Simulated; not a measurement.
## Hypothetical P4_2/nmc SnO2 under a change: pressure 0.7 GPa

Start from SnO₂ (space group P4_2/nmc, No. 137; a = 3.5578 Å, c = 5.4027 Å; a hypothetical phase, not in the database extracts checked).

Modification: cell and atoms relaxed at a pressure of 0.7 GPa.

Computed with PBEsol (PAW, without spin-orbit coupling). k-mesh 9×9×6 (Γ-centred); smearing 0.05 eV (Fermi–Dirac).

```csv
quantity,base,changed,shift
volume per atom,11.40 Å³,11.35 Å³,-0.05 Å³
density,7.32 g/cm³,7.35 g/cm³,+0.03 g/cm³
lattice parameter a,355.8 pm,355.4 pm,-0.34 pm
c/a ratio,1.519,1.516,-0.0022
band gap,0.93 eV,0.96 eV,+0.023 eV
gap character,"indirect, M → Γ","indirect, M → Γ",–
smallest direct gap,1.04 eV,1.07 eV,+0.03 eV
width of the top valence band,1.32 eV,1.34 eV,+0.014 eV
electron mass,"0.17 mₑ along c, 0.14 mₑ across (at Γ)","0.17 mₑ along c, 0.14 mₑ across (at Γ)",–
```

Cost of the whole job for the changed cell (relaxation, final SCF and bands): very roughly 50 core-seconds.

Load acts through the strain it causes; cell and atoms are relaxed under it. Masses are band curvatures over ±0.01 Å⁻¹ around the edge. Stability against distortions was not tested. No dispersion term is included in the PBEsol runs.
